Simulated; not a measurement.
A 84-atom cell of B on the Si site in beta Si3N4, charge 0, off equilibrium (a step of a relaxation). All values below come from PBE, PAW (plane waves to 420 eV). 2×2×2 shifted k-points, spin-polarised from a moment of 1 μB. The relaxation began from the geometry relaxed at the charge before, with small random moves.

```
84
Lattice="7.664 0.000 0.000 0.000 13.274 0.000 0.000 0.000 8.780" Properties=species:S:1:pos:R:3 pbc="T T T"
Si     0.251     2.758     0.733
B      1.429     5.464     0.732
Si     1.605     8.084     2.169
Si     2.227    11.741     0.731
Si     2.447     1.169     2.193
Si     3.575     3.981     2.161
Si     4.038     9.327     0.732
Si     5.228    12.110     0.732
Si     5.438     1.552     2.187
Si     6.080     5.121     0.730
Si     6.266     7.799     2.194
Si     7.457    10.562     2.194
N      0.085     4.504     0.733
N      0.009     8.829     2.196
N      1.032     2.197     2.198
N      1.381    11.292     2.193
N      1.419     6.355     2.092
N      2.412     0.208     0.731
N      2.449     8.610     0.731
N      2.711     4.495     0.730
N      3.828     2.235     2.180
N      3.834    11.062     0.734
N      4.857     8.831     2.197
N      5.203     4.657     2.180
N      5.255    13.078     2.191
N      6.213     6.857     0.731
N      6.299     2.031     0.732
N      6.638    11.070     0.731
Si     0.206     2.689     3.657
Si     1.381     5.475     3.603
Si     1.597     8.132     5.121
Si     2.223    11.740     3.656
Si     2.436     1.162     5.121
Si     3.600     3.948     5.121
Si     4.024     9.312     3.656
Si     5.222    12.105     3.653
Si     5.429     1.527     5.121
Si     6.036     5.102     3.651
Si     6.261     7.796     5.120
Si     7.447    10.573     5.121
N     -0.021     4.417     3.649
N     -0.006     8.841     5.121
N      1.021     2.189     5.120
N      1.381    11.288     5.121
N      1.388     6.401     5.122
N      2.414     0.207     3.655
N      2.439     8.571     3.648
N      2.793     4.446     3.654
N      3.824     2.214     5.120
N      3.826    11.052     3.656
N      4.846     8.822     5.122
N      5.201     4.653     5.120
N      5.248    13.061     5.121
N      6.229     6.839     3.656
N      6.274     1.982     3.659
N      6.637    11.076     3.654
Si     0.205     2.689     6.585
Si     1.377     5.474     6.639
Si     1.603     8.088     8.075
Si     2.224    11.741     6.586
Si     2.445     1.171     8.050
Si     3.574     3.977     8.083
Si     4.025     9.314     6.587
Si     5.221    12.105     6.589
Si     5.437     1.554     8.057
Si     6.039     5.100     6.589
Si     6.266     7.799     8.049
Si     7.456    10.559     8.047
N     -0.020     4.415     6.593
N      0.007     8.828     8.050
N      1.031     2.200     8.045
N      1.383    11.287     8.048
N      1.414     6.355     8.152
N      2.413     0.208     6.587
N      2.440     8.568     6.596
N      2.791     4.446     6.588
N      3.827     2.234     8.064
N      3.825    11.053     6.586
N      4.856     8.831     8.046
N      5.202     4.659     8.060
N      5.256    13.078     8.052
N      6.230     6.839     6.584
N      6.272     1.984     6.582
N      6.636    11.075     6.588
```

**Question.** Which atoms (counted from 1) feel the largest forces, and how much energy is released by the end of this relaxation?

**Answer.** 
```
atom     Fx     Fy     Fz  size (eV/Å)
----  -----  -----  -----  -----------
Si1   -0.07  -0.30  -0.03         0.31
N13    0.04   0.28   0.01         0.28
Si10   0.11   0.18   0.01         0.21
Si66  -0.15   0.11   0.04         0.19
Si31  -0.15   0.07   0.04         0.17
```
Relaxation lowers the energy by 0.015 eV.
